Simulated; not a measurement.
# Thickness series in InPd

Start from InPd in the CsCl type structure (space group Pm-3m, No. 221).

```yaml
crystal:
  lattice:
    - [3.30521, 0.00000, 0.00000]
    - [0.00000, 3.30521, 0.00000]
    - [0.00000, 0.00000, 3.30521]
  atoms:
    - { symbol: In, position: [0.00000, 0.00000, 0.00000] }
    - { symbol: Pd, position: [0.50000, 0.50000, 0.50000] }
```

Cartesian axes are those of the cell as printed.

Free-standing slabs (2 atom(s) a layer) normal to [110] with 15 Å of vacuum; in-plane cell held at bulk.

Calculations: DFT with PBE, PAW potentials and a 420 eV plane-wave cutoff, without spin-orbit coupling.

Notes on the quantities. excess energy per area of both faces: slab less bulk energy over the cell's area: twice a surface energy; uncertain by up to 0.1 J/m²; layer's space group: with vacuum.

| case | excess energy per area of both faces | layer's space group | thickness between the outermost nuclei | shortest interatomic distance |
|---|---|---|---|---|
| base | – | – | – | 2.862 Å |
| 1 layer | – | Pmmm (No. 47) | – | 2.862 Å |
| 2 layers | 1.49 J/m² | Pmma (No. 51) | 2.55 Å | 2.848 Å |
| 3 layers | 1.5 J/m² | Pmmm (No. 47) | 4.97 Å | 2.753 Å |
| 4 layers | 1.4 J/m² | Pmma (No. 51) | 7.27 Å | 2.743 Å |
| 5 layers | 1.4 J/m² | Pmmm (No. 47) | 9.65 Å | 2.759 Å |
| 6 layers | 1.4 J/m² | Pmma (No. 51) | 11.99 Å | 2.753 Å |
| 7 layers | 1.4 J/m² | Pmmm (No. 47) | 14.33 Å | 2.752 Å |

The excess energy carries the mismatch between the slab's and the bulk's meshes. No phonon test of stability was made. The final runs are not spin-polarised.
